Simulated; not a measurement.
zinc blende GaAs, (001) cell, strained to GaAs +2.0% (held in plane at the lattice of GaAs strained by +2 %): strain +2.03 and +2.03 % in plane, -1.73 % along the normal after relaxing.

```yaml
crystal:
  lattice:
    - [4.14545, 0.00000, 0.00000]
    - [0.00000, 4.14545, 0.00000]
    - [0.00000, 0.00000, 5.64638]
  atoms:
    - { symbol: Ga, position: [0.00000, 0.00000, 0.00000] }
    - { symbol: As, position: [0.50000, 0.00000, 0.25000] }
    - { symbol: Ga, position: [0.50000, 0.50000, 0.50000] }
    - { symbol: As, position: [0.00000, 0.50000, 0.75000] }
```

Values marked by level come from PBE (plane waves to 420 eV, PAW); r2SCAN (plane waves to 500 eV, PAW); PBE with spin-orbit coupling (plane waves to 420 eV, PAW); HSE06 (plane waves to 420 eV, PAW); HSE06 with spin-orbit coupling (plane waves to 420 eV, PAW). Geometries and values that name no level are of the first. Values not marked SOC have no spin–orbit coupling; PBE gaps are too small against experiment. Its k-point mesh 8×8×6, Fermi–Dirac width 0.01 eV. HSE06 ran on meshes of its own (5×5×4, 4×4×3); its edges and gaps are taken over the mesh and over extra points off it, mostly where PBE has its edges.

All levels ran on one geometry.

```json
[
 {"level": "PBE", "mesh": "8×8×6", "gap (eV)": "under 0.05", "valence edge over the mean potential (eV)": "–", "conduction edge (eV)": "–"},
 {"level": "r2SCAN", "mesh": "8×8×6", "gap (eV)": "0.31", "valence edge over the mean potential (eV)": "1.31", "conduction edge (eV)": "1.62"},
 {"level": "HSE06", "mesh": "5×5×4", "gap (eV)": "0.66", "valence edge over the mean potential (eV)": "1.18", "conduction edge (eV)": "1.84"},
 {"level": "PBE+SOC", "mesh": "8×8×6", "gap (eV)": "under 0.05", "valence edge over the mean potential (eV)": "–", "conduction edge (eV)": "–"},
 {"level": "HSE06+SOC", "mesh": "4×4×3", "gap (eV)": "0.60", "valence edge over the mean potential (eV)": "1.25", "conduction edge (eV)": "1.86"}
]
```
